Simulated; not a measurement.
The starting structures come from a database of crystals and need not be the phases stable at ambient conditions.

 Where the default PAW files enter, the runs use the earlier of the program's two default sets.

Given:

```
CELL_PARAMETERS angstrom
      5.26859     0.00000     0.00000
      0.00000     5.26859     0.00000
      2.63429    -2.63429     5.29582
ATOMIC_POSITIONS crystal
  Zn 0.00000 0.00000 0.00000
  Cu 0.75000 0.75000 0.50000
  Cu 0.25000 0.25000 0.50000
  Ge 0.50000 0.50000 0.00000
  S  0.12988 0.87012 0.25470
  S  0.87012 0.61542 0.74530
  S  0.61542 0.38458 0.25470
  S  0.38458 0.12988 0.74530
```

Space group of this cell: I-42m. The cell is taken as given; by PBEsol its mean pressure is -0.8 GPa.

Method: PBEsol (plane waves, PAW).

The current runs along the normal of the first two printed vectors; no spin-orbit coupling. Scaled by the factor s: both lengths across the current (ions clamped). The meshes follow the cell: 8×8×8 and 6×6 across at s = 0.98, 6×6×6 and 6×6 across at s = 1.00, 6×6×6 and 6×6 across at s = 1.02.

```
s     mean pressure (GPa)  band gap (eV)
----  -------------------  -------------
0.98                  2.9              ?
1.00                 -0.8           0.42
1.02                 -3.8           0.24
```

Question: Take the slope of the band gap against ln s from the two given rows, extrapolate to s = 0.98, and say what the run there gives.

Answer: Slope = (0.24 − 0.42) / ln 1.02 = -9.09 eV. The line gives 0.42 + (-9.09) × ln 0.98 = 0.60 eV. The run gives 0.62 eV, which agrees with the line within the rounding of the gaps.
